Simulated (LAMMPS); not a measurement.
MD of HfO2 (fluorite) with 30 % of Hf sites Yb at zero pressure over temperature, 730 atoms; each row names its start.

Computed with classical MD, Buckingham potential of Lewis and Catlow, J. Phys. C 18, 1149 (1985), first set, used with rigid ions (no shells), PPPM sums, short-range terms cut at 10 Å, modified for these runs by an r^-4 repulsive force inside the short-range force's maximum; code LAMMPS.

| T (K), start | state | volume | enthalpy | first peak of g(r), Hf-O | coordination number of O by Yb |
|---|---|---|---|---|---|
| 1200, crystal | crystal in place, with slow or partial motion within 100 ps | 12.197 ± 0.001 Å³/atom | -34.135 ± 0.001 eV/atom | 2.13 Å, height 6.4 | 1.17 (counted to 3.30 Å) |
| 1500, crystal | crystal in place, with slow hops of O within 100 ps | 12.278 ± 0.002 Å³/atom | -34.055 ± 0.002 eV/atom | 2.12 Å, height 5.9 | 1.19 (counted to 3.30 Å) |
| 2000, crystal | crystal in place, with slow hops of O within 100 ps | 12.409 ± 0.001 Å³/atom | -33.9172 ± 0.0007 eV/atom | 2.11 Å, height 5.4 | 1.18 (counted to 3.34 Å) |
| 2500, crystal | superionic: O diffuses in a host lattice that stays in place | 12.554 ± 0.003 Å³/atom | -33.776 ± 0.001 eV/atom | 2.10 Å, height 5.0 | 1.19 (counted to 3.38 Å) |

Caution: the potential ionic pair potential lewis1985a is fitted to static crystal properties with a polarisable anion, which is rigid here.

Caution: the random arrangement on this lattice is imposed, and need not be a phase that exists in equilibrium. O vacancies balance the charge of Yb. Each row has its own random arrangement, so the small changes in the coordination number of O by Yb can't be read as an effect of temperature.

Caution (row 1500, crystal): enthalpy drifts during the constant-pressure average: a transition or slow ageing; fluctuation values are void.

Caution (row 2500, crystal): a run this short can hold a crystal over, or a liquid under, the potential's own melting point, which these runs don't give.

States go by the mean squared displacement: a species diffuses where it passes 1.5 Å², still rises and gives D over 1e-6 cm²/s; a crystal has left its structure where atoms lie 0.35 Å off their sites on average or a cubic box changes its shape by 3 %, or the axial ratios of another lie 8 % off the starting cell's, which the potential's own relaxation can also do.

Errors shown are sampling errors alone.
